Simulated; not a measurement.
Input for W 2H with hex-E stacking, 9 layers (in a parent form that need not be the stable one):

Input:
```yaml
crystal:
  lattice:
    - [2.776466422, 0.0, 0.0]
    - [-1.388233211, 2.404490454, 0.0]
    - [0.0, 0.0, 22.273714532]
  atoms:
    - { symbol: W, position: [0.0, 0.0, 0.0] }
    - { symbol: W, position: [0.3333333, 0.6666667, 0.1111111] }
    - { symbol: W, position: [0.0, 0.0, 0.2222222] }
    - { symbol: W, position: [0.3333333, 0.6666667, 0.3333333] }
    - { symbol: W, position: [0.0, 0.0, 0.4444444] }
    - { symbol: W, position: [0.3333333, 0.6666667, 0.5555556] }
    - { symbol: W, position: [0.0, 0.0, 0.6666667] }
    - { symbol: W, position: [0.3333333, 0.6666667, 0.7777778] }
    - { symbol: W, position: [0.6666667, 1.3333333, 0.8888889] }
basis:
  ecutwfc: 420
  ecutrho_ratio: 4
  xc_grid: 2
kpoints:
  mp_grid: { grid: [21, 21, 3] }
hamiltonian:
  xc: pbe
  dispersion: none
  pseudopotentials: { kind: paw }
scf:
  n_extra_bands: 23
  occupations: { method: fermi_dirac, width: 0.05 }
output:
  forces: true
  stress: true
relax:
  f_tol: 0.01
  max_steps: 60
  cell: { fix: [a, b, gamma], stress_tol: 0.03 }
```

The numbers are results of PBE (plane waves to 420 eV, PAW), not measurements. Spin–orbit coupling is left out. Its k-point mesh 21×21×3, Fermi–Dirac width 0.05 eV.

Question: What does the end of the output print (band table and long remarks left out, numbers rounded to eight decimals)?

Answer: 
```
SCF converged after 8 iterations
Free energy (F): -93459.042924 eV
Harris-Foulkes:  -93459.042924 eV  (|F-HF|=0.00e0)
Internal energy: -93458.971811 eV  (E = F + TS)
E sigma→0 (E₀):  -93459.007368 eV
Entropy (-TS):   -0.071114 eV (-7.902 meV/atom)
Fermi energy:    21.311164 eV
--- Per-component energies (eV) ---
  E_band       = -837.523627
  E_kinetic    = 4042.980387
  E_local      = -5672.380228  (includes V_loc(G=0)·N_el)
  E_nonlocal   = 6.931711
  E_hartree    = 2026.469136
  E_xc         = -2398.531230
  E_vxc        = -2144.035603  (∫ρ·V_xc dr)
  E_paw        = -77061.987783  (= ΣΔE_a)
  E_vpaw       = -1123.957644  (= ΣTr[D̂ρ^β])
  E_aug_tail   = -0.000523  (compensation charges beyond the density's cutoff)
  E_ewald      = -14402.453282
  E_smearing   = -0.071114  (= −TS)
  E_closure    = 0.000000  (closes the sum)
  Σ components = -93459.042924   (vs F -93459.042924, Δ=0.00e0)
--- Forces (eV/Å), atoms counted from 1 ---
  atom   1  W      0.00000000     0.00000000     0.00988946
  atom   2  W      0.00000000    0.00000000    -0.00512601
  atom   3  W      0.00000000     0.00000000     0.00107776
  atom   4  W      0.00000000    0.00000000    -0.00092833
  atom   5  W      0.00000000     0.00000000     0.00092833
  atom   6  W      0.00000000    0.00000000    -0.00107776
  atom   7  W      0.00000000     0.00000000     0.00512601
  atom   8  W      0.00000000    0.00000000    -0.00988946
  atom   9  W      0.00000000     0.00000000     0.00000000
  max |Σ_I F_I| component: 2.31e-17 eV/Å
--- Stress (GPa, compression-positive) ---
        1.412801       0.000000      0.000000
        0.000000       1.412801      0.000000
       0.000000      0.000000       0.015042
  P = ⅓ Tr σ = 0.9469 GPa (9.469 kbar)
--- Relaxed structure (4 steps of the walk, 3 accepted, 1 SCFs on fresh bases) ---
  F+E_penalty+E_count = -93459.04292438 eV   max|allowed force component| = 9.889e-3 eV/Å   (the final SCF, on the basis selected at the relaxed cell)
  cell:  # Å, volume = 148.1494 Å³
    - [2.77646642, 0.0, 0.0]
    - [-1.38823321, 2.40449045, 0.0]
    - [0.0, 0.0, 22.19139131]
  atoms:
    - { symbol: W, position: [0.0, 0.0, -0.00083729] }
    - { symbol: W, position: [0.33333333, 0.66666667, 0.11008045] }
    - { symbol: W, position: [0.0, 0.0, 0.22170226] }
    - { symbol: W, position: [0.33333333, 0.66666667, 0.33320844] }
    - { symbol: W, position: [0.0, 0.0, 0.44456934] }
    - { symbol: W, position: [0.33333333, 0.66666667, 0.55607552] }
    - { symbol: W, position: [0.0, 0.0, 0.66769733] }
    - { symbol: W, position: [0.33333333, 0.66666667, 0.77861506] }
    - { symbol: W, position: [0.66666667, 1.33333333, 0.88888889] }
```

Cost: roughly 3 core-minutes.
